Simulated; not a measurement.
**How far PBE and r2SCAN part for CdGeAs2, pressure 2.1 GPa**

The reference is CdGeAs₂ in the chalcopyrite structure (space group I-42d, No. 122; a = 6.047 Å, c = 11.490 Å).

(Cell as relaxed with PBE.)

Levels (PAW): PBE (420 eV, no SOC); r2SCAN (500 eV, without spin-orbit coupling).

Each level relaxes its own structure.

```tsv
base	PBE	r2SCAN
volume per atom	26.26 Å³	25.26 Å³
lattice parameter a	6.047 Å	5.981 Å
```

It is then changed as follows: cell and atoms relaxed at a pressure of 2.1 GPa.

```csv
quantity,PBE,r2SCAN
lattice parameter a,5.979 Å,5.923 Å
c/a ratio,1.895,1.884
```

PBE's lattice parameter a lies 0.0555 Å above r2SCAN's (0.9 %); PBE's c/a ratio lies 0.011 above r2SCAN's. Neither level is exact; r2SCAN is the comparison here, not a measurement.

Load acts through the strain it causes; cell and atoms are relaxed under it. No phonon test of stability was made.
